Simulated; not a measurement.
# Convergence series on CsSnI3 (Pm-3m, 5 atoms in the cell)

```yaml
crystal:
  lattice:
    - [6.27554, 0.00000, 0.00000]
    - [0.00000, 6.27554, 0.00000]
    - [0.00000, 0.00000, 6.27554]
  atoms:
    - { symbol: Cs, position: [0.50000, 0.50000, 0.50000] }
    - { symbol: Sn, position: [0.00000, 0.00000, 0.00000] }
    - { symbol: I, position: [0.50000, 0.00000, 0.00000] }
    - { symbol: I, position: [0.00000, 0.50000, 0.00000] }
    - { symbol: I, position: [0.00000, 0.00000, 0.50000] }
```

Computed with PBE0, PAW files made with PBE (plane waves).

The starting cell comes from a database of computed structures (which also holds hypothetical and non-ambient phases and stackings), without a prior relaxation at this level. Its lattice was rescaled by a random factor within 2.5 % of one. The program's pressure includes its estimate of the finite-basis (Pulay) stress. A gap is left out here, as mesh or smearing make it unsure.

Held fixed: basis.ecutwfc = 420 eV; hamiltonian.xc = pbe0; hamiltonian.pseudopotentials = {kind: paw} (the program's default PAW files); scf.occupations.method = fermi_dirac; scf.occupations.width = 0.02 eV.

ΔF is the free energy per atom less that of the last row (4 4 4).

```tsv
kpoints.mp_grid.grid	ΔF (meV/atom)	pressure (GPa)	k-points	iterations
1 1 1	-668.4	-1.47	1	13
2 2 2	154.2	1.04	4	15
3 3 3	-47.0	-0.61	4	15
4 4 4	0.00	-0.12	10	16
```

Pressure within 1 GPa of the last row: from kpoints.mp_grid.grid = 3 3 3 on; the one before it is off by 1.2 GPa. Only the last setting checks this, so the series should go further.

Energy within 2 meV/atom of the last row: only the last setting itself: the one before it still differs by 47 meV/atom, so the series does not show convergence to this tolerance.

Keys are those of the program.
